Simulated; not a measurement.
Response to strain in Pt

The parent structure is Pt in the fcc (Cu type) structure (space group Fm-3m, No. 225; relaxed with 0.1 eV smearing).

```
CELL_PARAMETERS angstrom
      0.00000     1.98603     1.98603
      1.98603     0.00000     1.98603
      1.98603     1.98603     0.00000
ATOMIC_POSITIONS crystal
  Pt 0.00000 0.00000 0.00000
```

Cartesian axes are those of the cell as printed.

Strains are applied to the cell and any free atomic positions relax.

Level of theory: Kohn–Sham DFT with the PBE functional, run with PAW and 420 eV plane waves, no spin-orbit coupling.

Candidates:
(a) tensor shear ε_xy = +0.86 %
(b) tensor shear ε_xy = +2.00 %
(c) tensor shear ε_xy = +1.14 %
(d) tensor shear ε_xy = +1.71 %

Notes on the quantities. energy relative to the base: free energy F.

Problem. Order them by energy relative to the base, highest first.

Solution. (b) tensor shear ε_xy = +2.00 % (+5.8 meV/atom), (d) tensor shear ε_xy = +1.71 % (+4.2 meV/atom), (c) tensor shear ε_xy = +1.14 % (+1.8 meV/atom), (a) tensor shear ε_xy = +0.86 % (+1.0 meV/atom)

Whether these cells are dynamically stable was not tested. All final runs are without spin polarisation.
